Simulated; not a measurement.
Checking a run of the program on the (001) slab of CoSi2 (cut from a parent of space group no. 225; 12 atoms in the cell). The aim is a self-consistent single point with DFT, PBEsol, plane waves, PAW files made with PBE.

This input was run:

Input:
```yaml
crystal:
  lattice:
    - [3.712791, 0.000000, 0.000000]
    - [-3.712791, 3.712791, 0.000000]
    - [0.000000, 0.000000, 25.297500]
  atoms:
    - { symbol: Co, position: [0.000000, 0.000000, 0.473750] }
    - { symbol: Co, position: [1.000000, 0.500000, 0.368740] }
    - { symbol: Co, position: [0.000000, 0.000000, 0.683763] }
    - { symbol: Co, position: [1.000000, 0.500000, 0.578757] }
    - { symbol: Si, position: [0.500000, 0.500000, 0.421243] }
    - { symbol: Si, position: [0.500000, 0.000000, 0.421243] }
    - { symbol: Si, position: [0.500000, 0.000000, 0.316237] }
    - { symbol: Si, position: [0.500000, 0.500000, 0.316237] }
    - { symbol: Si, position: [0.500000, 0.500000, 0.631260] }
    - { symbol: Si, position: [0.500000, 0.000000, 0.631260] }
    - { symbol: Si, position: [0.500000, 0.000000, 0.526254] }
    - { symbol: Si, position: [0.500000, 0.500000, 0.526254] }
basis:
  ecutwfc: 15.4 Ry
kpoints:
  mp_grid: { grid: [9, 9, 1] }
hamiltonian:
  xc: pbesol
  pseudopotentials: { paw: { folder: ./paw }, kind: paw }
efield:
  axis: 3
  dipole_correction: true
scf:
  occupations: { method: fermi_dirac, width: 0.0073 Ry }
output:
  forces: true
  eigenvalues: true
```

Output, abridged:

```
WARN basis.ecutwfc = 209.5276740941076 eV is below the records' recommended cutoff, and the density's cutoff is lower with it unless basis.ecutrho_ratio is …
   [... lines left out ...]
Pseudopotential: Co, paw, valence charge 17
Pseudopotential: Si, paw, valence charge 4
Crystal: 12 atoms, lattice volume = 348.721 Å³
Basis set: ecut = 209.5276740941076 eV, 2415 PW (Γ), exchange–correlation on 36×50×240 points (8 copies of the dense FFT grid, shifted against one another)
Bands: 62, of which v1, the nominal top of the filled ones, is band 50 counted from 1 (49 counted from 0)
Symmetry: 8 space group operations
Space group: P4mm (ITA 99), of the structure as read, at distance tolerance 7.0e-5 Å
k-points: 15 of 81
PAW frozen core: Co, regenerated for the run's functional, and the local potential with it
PAW frozen core: Si, regenerated for the run's functional, and the local potential with it
Initial density: superposition of atomic densities (neutral atoms: chi_scale 0, normalization atom)
Initial wavefunctions: pseudopotential atomic-orbital guess
Eigensolver: davidson
Functional: x = pbesol(κ = 0.804, μ = 0.12345679012345678), c = pbesol(β = 0.046)
SCF iter   1: F=—  HF=-25323.497470 eV  |F-HF|=—  |Δ(HF+E_count)|=         —  Δρ=5.23e-2  dr2=4.54e1  ethr=3.10e-3  p=0.000 e·Å  D=1.42e-5 V/Å  ΔV_dip=-0.00 eV  dr2_dipole=3.53e0  V_vac-E_F(+/−)=7.99/7.99 eV  ⟨swp⟩=11.6  Hψ=4959  notcnv=0  defer=4
all-band conjugate gradients solve this SCF's bands
efield: sawtooth ramp at fractional position 0.9500 (placed from the atoms, in the widest stretch of the axis that holds none …
   [... lines left out ...]
SCF 1 converged in 15 iterations: F = -25313.580936 eV  dr2 = 5.46e-8
Free energy (F): -25313.580936 eV
Internal energy: -25313.391944 eV  (E = F + TS)
E sigma→0 (E₀):  -25313.486440 eV
Entropy (-TS):   -0.188992 eV (-15.749 meV/atom)
Fermi energy:    3.160864 eV
Dipole field:    D = 0.039498 V/Å  (p = 0.076118 e·Å, saw-weighted, corrected)
Work function:   Φ+ = withheld (plateau slope 2.0e-2 eV/Å)   Φ− = withheld (plateau slope 1.8e-2 eV/Å)
Levels:          The Fermi level and band energies are counted from a zero that moves with the ramp; work functions are not
   [... lines left out ...]
  atom   7  Si    -0.00000000     0.00000000    -0.02504230
  atom   8  Si     0.00000000     0.00000000    -0.02504230
  atom   9  Si     0.00000000    -0.00000000     0.63845997
  atom  10  Si     0.00000000    -0.00000000     0.63845997
  atom  11  Si     0.00000000     0.00000000     0.08232951
  atom  12  Si     0.00000000     0.00000000     0.08232951
```

**Question.** Is anything amiss in this input, and did it matter?

**Answer.** The run is not sound. The fault is a basis or grid far too coarse for these potentials. Far below the cutoff that the potentials were made for, the basis cannot represent the orbitals near the nuclei, and energies, forces and above all the stress go wrong. To fix it, restore the cutoff that the potentials need and check convergence. The run converged in 15 iterations without an error; against the sound input the free energy goes up by 2.73 eV/atom and the largest force goes from 0.935 to 1.475 eV/Å.

An input that runs soundly differs in these lines (not the only fix; some lines may just follow from the change or write a value another way):
```diff
-basis:
-  ecutwfc: 15.4 Ry
```

With that input, the run converged in 15 iterations: free energy E − TS (on the zero of these files) -25346.3419 eV; Fermi level (on the code's own zero) 3.28 eV; largest force (vector length) 0.935 eV/Å (DFT, PBEsol, plane waves, PAW files made with PBE).

On the sound input: the starting cell comes from a database of computed structures (which also holds hypothetical and non-ambient phases and stackings), without a prior relaxation at this level. The slab is cut from that crystal, and its faces are unrelaxed. Its lattice was rescaled in the plane by a random factor within 2.5 % of one. Spin polarisation is off.
